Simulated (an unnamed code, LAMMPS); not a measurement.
## Si well of 20 atomic layers along [001] in random Si0.7Ge0.3, interfaces graded over 8 layers

Cell 16.67 × 16.67 × 60.37 Å, Si662Ge130, 792 atoms. Prepared with Tersoff's 1989 multicomponent potential (SiCGe.tersoff) in LAMMPS: minimisation. 

That structure was relaxed on with PBE, support functions at accuracy medium on the grid of 370 eV run with the unnamed code. Basis: localised support functions (accuracy medium) on a full density matrix. k-points: zone centre alone; occupations: Fermi-Dirac, 0.010 eV; spin polarisation not allowed. No spin-orbit coupling.

Task: What does DFT change in the classical structure?

Result: With the cell held fixed, the energy falls by 0.2 meV an atom over 2 steps; atoms move by 0.009 Å root mean square, 0.03 Å at most. Forces of about 0.02 eV/Å remain on some atoms, so these are the first steps towards the DFT minimum, not a tight relaxation.
| quantity | classical minimum | after DFT steps |
|---|---|---|
| 4-fold atoms (%) | 100.0 | 100.0 |
| spread of bond angles (°) | 1.0 | 1.1 |
